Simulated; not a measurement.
**A computed series for CsPbBr3: response to strain**

Base system: CsPbBr3 in the cubic perovskite structure (space group Pm-3m, No. 221; a = 5.872 Å). Axes: x, y, z lie along the cube axes.

Strains are applied to the cell and any free atomic positions relax; under biaxial strain the out-of-plane vector relaxes too.

All numbers come from PBEsol, no spin-orbit coupling.

```json
[
 {"change": "base", "hole mass": "0.13 mₑ (at R)", "band gap": "1.43 eV", "out-of-plane strain": "–"},
 {"change": "biaxial strain −2.50 %, plane normal [111], relaxed out of plane", "hole mass": "0.12 mₑ along k, 0.13 mₑ across (at R)", "band gap": "___", "out-of-plane strain": "___"},
 {"change": "biaxial strain −2.00 %, plane normal [111], relaxed out of plane", "hole mass": "0.12 mₑ along k, 0.13 mₑ across (at R)", "band gap": "1.34 eV", "out-of-plane strain": "+2.87 %"},
 {"change": "biaxial strain −1.50 %, plane normal [111], relaxed out of plane", "hole mass": "0.12 mₑ along k, 0.13 mₑ across (at R)", "band gap": "1.36 eV", "out-of-plane strain": "+2.12 %"},
 {"change": "biaxial strain −1.00 %, plane normal [111], relaxed out of plane", "hole mass": "–", "band gap": "1.38 eV", "out-of-plane strain": "+1.41 %"},
 {"change": "biaxial strain −0.50 %, plane normal [111], relaxed out of plane", "hole mass": "0.13 mₑ (at R)", "band gap": "1.41 eV", "out-of-plane strain": "+0.70 %"}
]
```

**Question.** Complete the table.

**Answer.** 
- biaxial strain −2.50 %, plane normal [111], relaxed out of plane, band gap: 1.31 eV
- biaxial strain −2.50 %, plane normal [111], relaxed out of plane, out-of-plane strain: +3.61 %

Spin-orbit coupling, missing from the scalar runs, can matter with Pb. Masses are band curvatures over ±0.01 Å⁻¹ around the edge. Along k means along the line from Γ to the band edge. Stability against distortions was not tested. Many cubic perovskites are stable only at high temperature; tilts and polar distortions were not tested. This is not the structure that CsPbBr3 has at room temperature and ambient pressure.
